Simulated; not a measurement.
GaAs under load (space group Imm2), r2SCAN with spin-orbit coupling, rigid bands. Condition of this run: uniaxial stress along [110] of 1 GPa (compression positive) (the target of the relaxation). Band gap 0.87 eV, N_c = 3.30e17 cm⁻³ and N_v = 6.11e18 cm⁻³ at 300 K, conductivity masses along x (a = (-0.01, 2.82, 2.84) Å; b = (2.82, -0.01, 2.84) Å; c = (2.81, 2.81, 0.00) Å) of 0.0593 mₑ (electrons) and 0.326 mₑ (holes). Take k_BT = 0.02585 eV.

Task: Find the intrinsic carrier density and the intrinsic Fermi level.

Result: n_i = √(N_c N_v) exp(−E_g/2k_BT) = 1.42e18 × exp(−16.83) = 7.0e10 cm⁻³. The level lies (k_BT/2) ln(N_v/N_c) = 38 meV from mid-gap (positive towards the conduction band). Each 0.1 eV added to the gap lowers n_i by a factor of 6.9.

Task: What thermal injection velocity √(2k_BT/πm) limits a ballistic channel along the direction named?

Result: 2.21e7 cm/s for electrons and 9.42e6 cm/s for holes, a ratio of √(m_h/m_e) = 2.34, for dilute carriers.

Rigid bands with the computed gap; masses take one relaxation time for all states.
